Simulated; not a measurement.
A computed series for PbTe: thickness series

Take PbTe in the rock salt structure (space group Fm-3m, No. 225; a = 6.443 Å) as the base. Axes: x, y, z lie along the cube axes.

Free-standing slabs (2 atom(s) a layer) normal to the z axis with 15 Å of vacuum; in-plane cell held at bulk.

Computed with PBEsol/PAW, without spin-orbit coupling.

Base values:

| Quantity | Result |
|---|---|
| Band gap | 0.65 eV |

Question: The aim is a band gap between 0.91 eV and 0.96 eV. Which of these changes reaches it?
(A) 6 layers
(B) 3 layers
(C) 2 layers

Answer: A, 6 layers. It gives 0.93 eV; 3 layers gives 0.78 eV; 2 layers gives 1.16 eV. Changes not listed may reach it too

Spin-orbit coupling, missing from the scalar runs, can matter with Pb and Te. No phonon test of stability was made.
